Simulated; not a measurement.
The complex Al vacancy + Zr on the Al site in fcc Al (the Al site; Al 2.86 Å away) and its isolated parts, neutral cells.

All values below come from PBE, PAW (plane waves to 420 eV). Details: 108-site cell; 4×4×4 shifted k-points; energies good to tenths of an eV; the relaxation kept the symmetry of the starting site.

| defect | charge | E_f, elements as references (eV) |
|---|---|---|
| Al vacancy | 0 | 0.58 |
| Zr on the Al site | 0 | -1.13 |
| Al vacancy + Zr on the Al site | 0 | -0.41 |

Binding energy, the parts less the complex: 0.58 + -1.13 − (-0.41) = -0.14 eV, within the error of this cell, so no clear binding.
